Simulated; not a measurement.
A structure of Nb 3C with extrinsic stacking, 10 layers (in a parent form that need not be the stable one) off equilibrium:

```
CELL_PARAMETERS angstrom
      2.98291     0.00000     0.00000
     -1.49145     2.58327     0.00000
      0.00000     0.00000    24.35532
ATOMIC_POSITIONS crystal
  Nb 0.00000 0.00000 0.00000
  Nb 0.33333 0.66667 0.10000
  Nb 0.66667 0.33333 0.20000
  Nb 0.00000 0.00000 0.30000
  Nb 0.33333 0.66667 0.40000
  Nb 0.66667 0.33333 0.50000
  Nb 0.00000 0.00000 0.60000
  Nb 0.33333 0.66667 0.70000
  Nb 0.66667 0.33333 0.80000
  Nb 0.33333 0.66667 0.90000
```

Computed with PBE (plane waves to 420 eV, PAW). No spin–orbit coupling; the runs are not spin-polarised. Its k-point mesh 21×21×2, Fermi–Dirac width 0.05 eV.

Problem. What forces act on the atoms (eV/Å, in the order given), and what is the pressure?

Solution. 
```json
[
 {"atom": "Nb1", "Fx": "0.000", "Fy": "0.000", "Fz": "0.040"},
 {"atom": "Nb2", "Fx": "0.000", "Fy": "0.000", "Fz": "0.062"},
 {"atom": "Nb3", "Fx": "0.000", "Fy": "0.000", "Fz": "-0.024"},
 {"atom": "Nb4", "Fx": "0.000", "Fy": "0.000", "Fz": "0.042"},
 {"atom": "Nb5", "Fx": "0.000", "Fy": "0.000", "Fz": "0.000"},
 {"atom": "Nb6", "Fx": "0.000", "Fy": "0.000", "Fz": "-0.042"},
 {"atom": "Nb7", "Fx": "0.000", "Fy": "0.000", "Fz": "0.024"},
 {"atom": "Nb8", "Fx": "0.000", "Fy": "0.000", "Fz": "-0.062"},
 {"atom": "Nb9", "Fx": "0.000", "Fy": "0.000", "Fz": "-0.040"},
 {"atom": "Nb10", "Fx": "0.000", "Fy": "0.000", "Fz": "0.000"}
]
```

Pressure: -0.21 GPa.
